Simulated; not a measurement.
Start of a relaxation of rock-salt MgO (0 0 1) on zinc-blende InP (0 0 1) (film strained to the substrate, faces as cut), prepared with a machine-learned potential:

```yaml
crystal:
  lattice:
    - [4.21436, 0.00000, -0.00359]
    - [0.00000, 4.21436, 0.00189]
    - [0.67658, 2.12076, 30.28550]
  atoms:
    - { symbol: In, position: [0.96879, 0.90945, 0.18563] }
    - { symbol: In, position: [0.48534, 0.47099, 0.08689] }
    - { symbol: In, position: [0.93918, 0.80730, 0.38414] }
    - { symbol: In, position: [0.45250, 0.35746, 0.28490] }
    - { symbol: In, position: [0.44322, 0.26534, 0.48255] }
    - { symbol: P, position: [0.97704, 0.43486, 0.13804] }
    - { symbol: P, position: [0.49320, 0.99599, 0.03893] }
    - { symbol: P, position: [0.94475, 0.33303, 0.33413] }
    - { symbol: P, position: [0.46090, 0.88236, 0.23566] }
    - { symbol: P, position: [0.93768, 0.22574, 0.52957] }
    - { symbol: P, position: [0.43494, 0.78719, 0.43123] }
    - { symbol: Mg, position: [0.54887, 0.74355, 0.67775] }
    - { symbol: Mg, position: [0.05004, 0.24387, 0.67898] }
    - { symbol: Mg, position: [0.05209, 0.78317, 0.60440] }
    - { symbol: Mg, position: [0.55788, 0.27886, 0.60625] }
    - { symbol: Mg, position: [0.52957, 0.67273, 0.82024] }
    - { symbol: Mg, position: [0.03003, 0.17255, 0.82037] }
    - { symbol: Mg, position: [0.04060, 0.70848, 0.74935] }
    - { symbol: Mg, position: [0.54121, 0.20828, 0.74928] }
    - { symbol: Mg, position: [0.50628, 0.59661, 0.96393] }
    - { symbol: Mg, position: [0.00625, 0.09291, 0.96520] }
    - { symbol: Mg, position: [0.01793, 0.63441, 0.89217] }
    - { symbol: Mg, position: [0.51841, 0.13582, 0.89035] }
    - { symbol: O, position: [0.04850, 0.74462, 0.67885] }
    - { symbol: O, position: [0.55051, 0.24279, 0.67904] }
    - { symbol: O, position: [0.55239, 0.77669, 0.60824] }
    - { symbol: O, position: [0.05972, 0.28350, 0.60910] }
    - { symbol: O, position: [0.02946, 0.67254, 0.82001] }
    - { symbol: O, position: [0.53002, 0.17272, 0.81997] }
    - { symbol: O, position: [0.54028, 0.70795, 0.74982] }
    - { symbol: O, position: [0.04100, 0.20822, 0.74986] }
    - { symbol: O, position: [0.00656, 0.59515, 0.96220] }
    - { symbol: O, position: [0.50709, 0.09993, 0.95990] }
    - { symbol: O, position: [0.51808, 0.63561, 0.89085] }
    - { symbol: O, position: [0.01825, 0.13495, 0.89099] }
```

Level of theory: PBE (plane waves to 420 eV, PAW). Scalar-relativistic, without spin–orbit coupling; the runs are not spin-polarised. Its k-point mesh 6×6×1, Fermi–Dirac width 0.05 eV.

Held fixed: cell quantities a, b, gamma; free forces relaxed under 0.04 eV/Å.

Task: What does it relax into, and how much energy is released?

Result: The energy falls by 1.269 eV, and the end has space group P1.

```yaml
crystal:
  lattice:
    - [4.21426, 0.00038, -0.02815]
    - [0.00048, 4.21236, 0.12970]
    - [0.50072, 3.03807, 30.78167]
  atoms:
    - { symbol: In, position: [0.04030, 0.86086, 0.17642] }
    - { symbol: In, position: [0.57001, 0.45851, 0.07836] }
    - { symbol: In, position: [0.02977, 0.67019, 0.37041] }
    - { symbol: In, position: [0.53690, 0.26587, 0.27344] }
    - { symbol: In, position: [0.52235, 0.07413, 0.46795] }
    - { symbol: P, position: [0.05806, 0.40873, 0.12652] }
    - { symbol: P, position: [0.36860, 0.99968, 0.03533] }
    - { symbol: P, position: [0.03366, 0.21777, 0.32072] }
    - { symbol: P, position: [0.53755, 0.81326, 0.22377] }
    - { symbol: P, position: [0.01904, 0.01813, 0.51499] }
    - { symbol: P, position: [0.52651, 0.62172, 0.41757] }
    - { symbol: Mg, position: [0.51079, 0.83898, 0.68018] }
    - { symbol: Mg, position: [0.01086, 0.33898, 0.68029] }
    - { symbol: Mg, position: [0.01589, 0.91199, 0.60473] }
    - { symbol: Mg, position: [0.51551, 0.40441, 0.61189] }
    - { symbol: Mg, position: [0.50147, 0.70175, 0.82314] }
    - { symbol: Mg, position: [0.00129, 0.20175, 0.82318] }
    - { symbol: Mg, position: [0.00613, 0.77016, 0.75186] }
    - { symbol: Mg, position: [0.50607, 0.27030, 0.75164] }
    - { symbol: Mg, position: [0.49267, 0.56397, 0.96715] }
    - { symbol: Mg, position: [0.98878, 0.06235, 0.96897] }
    - { symbol: Mg, position: [0.99653, 0.63105, 0.89701] }
    - { symbol: Mg, position: [0.49624, 0.13547, 0.89242] }
    - { symbol: O, position: [0.01045, 0.83371, 0.68575] }
    - { symbol: O, position: [0.51056, 0.33479, 0.68459] }
    - { symbol: O, position: [0.51531, 0.90321, 0.61320] }
    - { symbol: O, position: [0.01545, 0.40408, 0.61348] }
    - { symbol: O, position: [0.00112, 0.69654, 0.82863] }
    - { symbol: O, position: [0.50102, 0.19772, 0.82735] }
    - { symbol: O, position: [0.50584, 0.76558, 0.75660] }
    - { symbol: O, position: [0.00574, 0.26560, 0.75661] }
    - { symbol: O, position: [0.99248, 0.56454, 0.96666] }
    - { symbol: O, position: [0.50337, 0.05371, 0.97767] }
    - { symbol: O, position: [0.49634, 0.62824, 0.89996] }
    - { symbol: O, position: [0.99587, 0.12790, 0.90031] }
```
